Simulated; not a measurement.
Cell and atoms of liquid or glassy (it is in mid-quench) Hf18O36H: The frame is taken from the quench, at a set temperature of 2392 K (mean kinetic temperature of the ramp that ends there 2855 K), run with the CHGNet potential and a short-range wall. O atoms were pushed apart under 1.9 Å during the dynamics, to hinder bonds among them. The volume is set by the preparation, not predicted. It is a model cell: composition and starting density were chosen by hand, and all elements were melted together. Formal charges leave 1 electron over. Levels lie close to the Fermi energy in this frame, and no moments were tried. The stretch lasted under a few ps.

```xyz
55
Lattice="8.8963 0.0000 0.0000 0.0000 8.8963 0.0000 0.0000 0.0000 8.8963" Properties=species:S:1:pos:R:3 pbc="T T T"
Hf     3.1067     8.5631     4.0209
Hf     5.6553     3.1398     1.0454
Hf     8.7041     8.8710     4.6169
Hf     1.4625     5.4789     5.5505
Hf     4.0562     3.0627     6.7320
Hf     5.5583     1.8224     4.3417
Hf     5.9902     6.8559     5.5157
Hf     7.9538     5.6549     2.6152
Hf     4.9862     6.3110     8.7591
Hf     6.6964     0.7649     7.8732
Hf     2.5352     8.7981     7.3300
Hf     2.0999     5.1207     0.6442
Hf     1.6349     2.8356     3.7686
Hf     8.4518     6.7005     7.8282
Hf     4.2296     5.1429     3.5703
Hf     0.2769     2.8132     7.6390
Hf     0.8104     8.1147     1.5515
Hf     4.3273     0.4727     1.3340
O      6.8635     5.9596     1.0000
O      4.5418     4.9911     1.1621
O      2.2775     0.2986     0.4825
O      3.4218     4.4846     7.8933
O      7.1373     8.4147     6.1861
O      6.4057     1.2181     1.2690
O      0.4711     4.9425     3.5827
O      5.8724     6.2518     3.5645
O      8.2664     8.6252     8.7908
O      4.0066     8.3257     6.0324
O      7.5195     1.4504     4.2460
O      5.6278     8.3252     0.0774
O      5.4618     1.5530     6.2034
O      2.2198     1.8778     6.7941
O      3.2192     6.9484     8.4402
O      5.3427     3.8650     5.0837
O      3.2520     1.6706     4.3639
O      3.3798     6.4029     4.7211
O      5.7552     5.6670     6.9914
O      7.2957     2.6447     8.4985
O      0.5062     6.2241     1.0560
O      2.3137     7.2346     2.4056
O      8.0815     7.9306     2.8402
O      8.5768     1.3027     6.6952
O      2.7935     4.2175     4.9542
O      4.6736     1.9951     8.5694
O      8.1829     6.3493     5.1338
O      4.4651     2.5660     2.5291
O      7.2503     3.8486     2.3112
O      4.7921     8.8365     3.3186
O      0.2515     3.7508     5.4319
O      1.0786     0.8810     3.0548
O      1.4588     8.0039     5.5470
O      2.6248     4.4969     2.5696
O      0.5517     5.1064     7.6612
O      1.2372     3.5378     0.5046
H      6.9332     1.0245     2.0124
```

The numbers are results of PBE, scalar-relativistic without spin-orbit coupling (plane waves to 420 eV, PAW), not measurements. Sampling: the zone centre alone; Fermi-Dirac width 0.1 eV; no spin polarisation, though the count of electrons is odd. One k-point is coarse where levels lie close to the Fermi energy, as here: forces can move by some tenths of an eV/Å on a denser mesh.

Q: What static pressure (without the ions' kinetic part) does the frame have on this sampling and cutoff?

A: 1.62 GPa

Q: Give the DFT forces beside those of the CHGNet potential, and the mean absolute difference of the components.

A: 
```tsv
atom	Fx	Fy	Fz	Fx CHGNet	Fy CHGNet	Fz CHGNet
Hf1	-4.84	-3.01	3.93	-4.03	-3.01	3.05
Hf2	3.83	4.79	1.19	3.64	4.52	1.01
Hf3	-2.37	-1.51	0.52	-2.51	-0.97	0.26
Hf4	-3.72	0.12	-1.83	-3.56	0.30	-1.96
Hf5	-1.62	0.19	-1.28	-1.14	0.52	-0.99
Hf6	1.52	2.44	-1.76	1.22	1.95	-1.48
Hf7	0.91	0.40	-1.60	1.03	0.52	-1.57
Hf8	-3.42	0.88	1.26	-3.52	1.31	0.90
Hf9	3.47	-0.61	-0.92	3.39	-0.75	-0.63
Hf10	1.74	1.84	-1.23	1.36	1.67	-1.07
Hf11	-0.52	-1.19	-1.24	0.40	-0.62	-1.59
Hf12	3.98	-0.06	0.58	3.97	0.27	0.81
Hf13	-0.72	4.11	0.39	-0.27	3.07	0.43
Hf14	-3.13	1.84	1.30	-3.74	1.89	1.35
Hf15	0.14	-3.54	-0.44	0.26	-3.18	-0.52
Hf16	0.44	2.58	-1.36	0.09	2.15	-1.22
Hf17	-1.34	3.32	-0.15	-1.21	2.64	0.60
Hf18	0.21	0.52	-1.88	0.50	0.53	-1.27
O19	-0.97	1.48	-4.93	-0.36	1.46	-4.89
O20	-0.69	-1.18	1.93	-0.73	-1.36	1.82
O21	1.83	1.08	0.10	1.52	0.96	-0.41
O22	0.09	-0.23	-0.62	-0.05	-0.57	-0.82
O23	-1.12	-1.93	0.53	-0.82	-2.32	0.31
O24	-1.74	-0.04	-0.04	-2.20	0.23	-0.10
O25	4.33	-1.14	0.78	4.47	-1.22	1.05
O26	1.00	0.47	0.69	0.89	0.41	1.25
O27	1.41	-2.01	0.05	1.87	-2.37	-0.16
O28	0.60	0.35	0.31	0.30	0.54	0.49
O29	-1.62	0.55	-0.84	-1.66	0.41	-1.08
O30	-3.06	-1.47	0.29	-3.02	-1.29	-0.04
O31	-0.02	-0.03	2.25	-0.12	0.04	2.16
O32	1.38	0.31	1.22	1.37	0.03	1.48
O33	-2.24	1.59	-0.20	-2.71	1.74	-0.44
O34	-1.49	-1.15	-1.06	-1.41	-1.22	-1.02
O35	-0.78	-0.02	0.79	-1.07	0.28	0.76
O36	-0.11	2.23	0.28	-0.28	2.20	0.25
O37	0.68	0.54	1.06	0.68	0.64	0.93
O38	0.32	0.96	-0.90	0.61	1.05	-1.17
O39	-1.63	0.64	-1.13	-1.62	0.59	-1.50
O40	2.56	1.56	1.51	1.74	1.70	1.34
O41	1.49	-0.03	0.58	1.66	0.20	0.56
O42	0.01	-1.54	-0.40	0.17	-1.43	-0.13
O43	0.56	-3.48	1.07	0.44	-3.32	1.63
O44	-0.74	-1.08	0.25	-0.94	-0.99	0.02
O45	-0.79	1.59	2.13	-0.86	1.55	2.42
O46	0.91	-1.50	-1.13	0.87	-1.49	-0.95
O47	-2.21	-1.85	-0.53	-2.07	-1.81	-0.53
O48	3.25	0.58	-2.58	3.13	0.78	-2.29
O49	2.32	-2.15	2.37	2.55	-1.82	1.92
O50	1.01	-0.13	1.26	0.92	-0.01	1.27
O51	0.34	0.61	0.62	0.47	0.41	1.09
O52	-1.06	-1.69	-0.80	-1.46	-1.70	-0.96
O53	1.36	-0.21	-1.93	1.44	-0.28	-1.93
O54	-1.51	-4.04	-0.28	-1.50	-4.01	-0.42
H55	1.78	-0.75	1.83	1.91	-0.81	2.02
```
(forces in eV/Å)
Mean absolute difference 0.226 eV/Å against an r.m.s. DFT component of 1.75 eV/Å.
